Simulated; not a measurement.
Surface: alpha-Al2O3(0001), fully hydroxylated, (sqrt3 x sqrt3)R30 cell, 3 oxygen layers, lowest OH layer fixed; cell 8.3 x 8.3 Å at 120°; about 4 Å thick over its heavy atoms, 18 atoms held. All values below come from PBE-D3(BJ) (plane waves to 420 eV, PAW). k mesh 1 x 1 x 1. The slab states were run without spin polarisation. A thicker slab, a larger cell or a denser mesh can move such energies by a tenth of an eV or more. All energies are electronic energies at 0 K, without vibrations. Relaxed states are local minima reached from one prepared geometry each.

One H2O a cell is brought to the surface left by an earlier step (AlCl3 exchanges a ligand with a surface O-H group and HCl forms), after HCl has left. Relaxed result near the molecule:

```
atom     x (Å)  y (Å)  z (Å)
------  ------  -----  -----
O(1)    -1.756  2.783  6.279
O(3)    -3.805  4.200  6.212
O(5)    -1.575  0.053  6.156
O(6)    -1.587  5.434  6.129
O(7)    -3.963  1.553  6.329
O(8)    -6.437  2.790  6.113
Al(9)   -2.416  1.380  5.250
Al(13)  -2.412  4.193  4.951
H(48)   -6.214  4.998  7.126
H(49)   -0.796  2.798  6.469
H(53)   -1.410  0.219  7.095
H(54)   -1.656  5.187  7.073
H(55)   -4.683  2.119  5.954
H(56)   -6.307  2.879  7.082
Al(a0)  -3.314  3.050  7.482
Cl(a2)  -2.014  4.249  8.944
Cl(a3)  -5.190  3.095  8.804
O(b0)   -2.611  1.447  8.631
H(b1)   -2.229  1.942  9.389
H(b2)   -3.382  0.955  8.971
```

What is the adsorption energy against the free H2O and the slab before, and how much of it is dispersion?

-0.80 eV (negative: bound); the D3 term gives -0.20 eV of it. Bonds to the surface: Al(a0)-O(b0) 2.09 Å.

Here AlCl3 is the monomer.
